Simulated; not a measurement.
The reference is InP in the wurtzite structure (space group P6_3mc, No. 186; a = 4.149 Å, c = 6.810 Å; a model cell, its experimental status unchecked).

Method: PBEsol/PAW, scalar-relativistic without spin-orbit coupling.

Before the change:

- Band gap: 0.64 eV
- Valence-band top at Γ: 0.00, 0.00, -0.11 eV
- Density: 4.77 g/cm³

It is then changed as follows: a hydrostatic pressure of 4.5 GPa.

Task: Predict the new band gap.

Result: The band gap grows by 0.318 eV (0.64 eV → 0.95 eV).

Task: Estimate the effect on the valence-band top at Γ.

Result: The valence-band top at Γ (three highest levels, from the VBM) becomes 0.00, 0.00, -0.14 eV (base: 0.00, 0.00, -0.11 eV).

Task: Estimate the effect on the density.

Result: The density increases by 0.29 g/cm³, from 4.77 g/cm³ to 5.06 g/cm³.

Load acts through the strain it causes; cell and atoms are relaxed under it. No phonon test of stability was made. This is not the structure that InP has at room temperature and ambient pressure.
